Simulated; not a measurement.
```yaml
crystal:
  lattice:
    - [3.20358, 0.00000, 0.00000]
    - [-1.60179, 2.77438, 0.00000]
    - [0.00000, 0.00000, 21.16429]
  atoms:
    - { symbol: B, position: [0.00000, 0.00000, 0.99982] }
    - { symbol: P, position: [0.00000, 0.00000, 0.09384] }
    - { symbol: B, position: [0.66667, 0.33333, 0.12517] }
    - { symbol: P, position: [0.66667, 0.33333, 0.21801] }
    - { symbol: B, position: [0.33333, 0.66667, 0.24922] }
    - { symbol: P, position: [0.33333, 0.66667, 0.34316] }
    - { symbol: B, position: [0.66667, 0.33333, 0.37464] }
    - { symbol: P, position: [0.66667, 0.33333, 0.46846] }
    - { symbol: B, position: [0.33333, 0.66667, 0.49996] }
    - { symbol: P, position: [0.33333, 0.66667, 0.59379] }
    - { symbol: B, position: [0.66667, 0.33333, 0.62528] }
    - { symbol: P, position: [0.66667, 0.33333, 0.71912] }
    - { symbol: B, position: [0.33333, 0.66667, 0.75057] }
    - { symbol: P, position: [0.33333, 0.66667, 0.84446] }
    - { symbol: B, position: [0.66667, 0.33333, 0.87581] }
    - { symbol: P, position: [0.66667, 0.33333, 0.96867] }
```

Calculation: PBE (plane waves to 420 eV, PAW). Spin–orbit coupling is left out; PBE gaps are too small against experiment. Its k-point mesh 9×9×2, Fermi–Dirac width 0.01 eV.

**Question.** Which polytype is this, and how does it compare with the cubic form?

**Answer.** BP 8H (hchhhhhc), stacking ACBCBCBC, hexagonality 75 %, space group P3m1 (a stacking that need not occur in nature); +6.6 meV/atom against 3C, layer spacing over a = 0.8258 (ideal 0.8165).
